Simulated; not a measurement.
# HgSe: biaxial strain −1.67 %, plane normal [111], relaxed out of plane

Start from HgSe in the zinc blende structure (space group F-43m, No. 216; a = 6.2600 Å). Axes: x, y, z lie along the cube axes.

One thing is altered: compressive biaxial strain of 1.67 % in the plane normal to [111], as in epitaxy on a mismatched substrate; the out-of-plane cell vector and the atoms relax.

The values are results of PBE (PAW; 420 eV plane waves; spin-orbit coupling left out), not measurements. Settings: 13×13×13 k-points, 0.05 eV Fermi–Dirac smearing.

- Volume per atom: 30.06 Å³ (base 30.66 Å³)
- Space group: R3m (No. 160) (base F-43m (No. 216))
- Shortest interatomic distance: 2.693 Å (base 2.711 Å)
- Energy relative to the base (free energy F): +4.1 meV/atom
- Pressure (mean of the normal stresses, compression positive): 0.9 GPa (base 0.0 GPa)
- Band gap: zero (base zero)
- Out-of-plane strain: +1.38 % (rough)
- Mean in-plane stress (compression positive): +1.3 GPa (rough)

Final structure (turned so that z lies along the plane normal):

```xyz
2
Lattice="4.3526 0.0000 0.0000 2.1763 3.7694 0.0000 2.1763 -1.2565 3.6639" Properties=species:S:1:pos:R:3 pbc="T T T"
Hg     0.0000     0.0000    -0.0258
Se     4.3526     2.5129     0.9418
```

Without a gap, meshes like the base's 13×13×13 leave anisotropic stresses uncertain by several tenths of a GPa, and small strain energies with them. Spin-orbit coupling, missing from the scalar runs, can matter with Hg. Stability against distortions was not tested. The final runs are not spin-polarised. The zero or small gap of HgSe can change with the level of theory.
